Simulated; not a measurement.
The parent structure is SrTe in the rock salt structure (space group Fm-3m, No. 225; a = 6.607 Å). Axes: x, y, z lie along the cube axes.

Level of theory: Kohn–Sham DFT with the PBEsol functional, run with PAW and 420 eV plane waves, without spin-orbit coupling.

Base values:

The valence-band top at Γ is 0.00, 0.00, 0.00 eV.

The change: tensile biaxial strain of 1.67 % in the plane normal to [111], as in epitaxy on a mismatched substrate; the out-of-plane cell vector and the atoms relax.

### Question
What happens to the hole mass?

### Answer
The hole mass amounts to 0.18 mₑ out of plane, 0.56 mₑ in plane (at Γ).

### Question
Estimate the effect on the in-plane stress.

### Answer
The mean in-plane stress (compression positive) comes out as -0.9 GPa.

### Question
What does the calculation give for the valence-band top at Γ after the change?

### Answer
The valence-band top at Γ (three highest levels, from the VBM) becomes 0.00, -0.15, -0.15 eV (base: 0.00, 0.00, 0.00 eV).

Spin-orbit coupling, missing from the scalar runs, can matter with Te. The levels and masses belong to the bands next to the band gap. Effective masses come from finite differences of ±0.01 Å⁻¹. No phonon test of stability was made.
